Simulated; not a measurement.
A hypothetical phase is included: elements placed on a structure type, which no database files for this compound.

By PBEsol, the system below comes out a metal.

The ballistic (Sharvin) conductance counts the channels at the Fermi level: G/A = (e²/h) × channels of both spins per area.

Consider the following.

```
Fe
1.0
    3.40399     0.00000     0.00000
    0.00000     3.40399     0.00000
    1.70200    -1.70200     2.40699
Fe
2
Direct
  0.25000   0.25000   0.50000
  0.50000   0.50000   0.00000
```

The cell was relaxed by PBE-D3(BJ); by PBEsol it stands under a pressure of -1.0 GPa.

Signs of the converged moments (0: under 0.4 μB), in the order of the atoms: 0 0.

The current flows along the normal of the first two printed cell vectors, the (001) plane of the conventional cell. No spin-orbit coupling; the value is a mean over 0.1 eV about the Fermi level. The run is spin-polarised; it started from ferromagnetic moments of 3 μB per atom, which vanished, so the value is for a non-magnetic state, which was not compared with magnetic ones.

**Question.** Give the ballistic conductance per area that PBEsol yields.

**Answer.** 0.91 × 10¹⁵ S/m² for both spins.
